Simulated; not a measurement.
Take WS₂ (space group P6_3/mmc, No. 194; layered, stacked along the Cartesian z axis) as the base.

```yaml
crystal:
  lattice:
    - [3.15413, 0.00000, 0.00000]
    - [-1.57707, 2.73156, 0.00000]
    - [0.00000, 0.00000, 12.14083]
  atoms:
    - { symbol: W, position: [0.66667, 0.33333, 0.75000] }
    - { symbol: W, position: [0.33333, 0.66667, 0.25000] }
    - { symbol: S, position: [0.66667, 0.33333, 0.37970] }
    - { symbol: S, position: [0.33333, 0.66667, 0.87970] }
    - { symbol: S, position: [0.33333, 0.66667, 0.62030] }
    - { symbol: S, position: [0.66667, 0.33333, 0.12030] }
```

Cartesian axes are those of the cell as printed.

Method: PBE-D3(BJ), PAW, 420 eV (no spin-orbit coupling).

It is then changed as follows: every lattice vector is stretched by 1.80 %, atoms relaxed at fixed cell.

Question: Predict the stress tensor and what it implies for the stiffness.

Answer: Stress of the strained cell less that of the base (GPa, compression positive):
```
  -5.15    0.00    0.00
   0.00   -5.15    0.00
   0.00    0.00   -1.17
```

Then B = −ΔP/(ΔV/V₀) with ΔV/V₀ = 0.0550 gives secant stiffness values (nonlinear terms included at this strain): B (at held cell shape, above the free-shape value) ≈ 70 GPa.

As a check, the harmonic strain energy −½ V₀ Δσ:ε is 11 meV/atom; the computed energy rise is 12 meV/atom.

Whether these cells are dynamically stable was not tested.
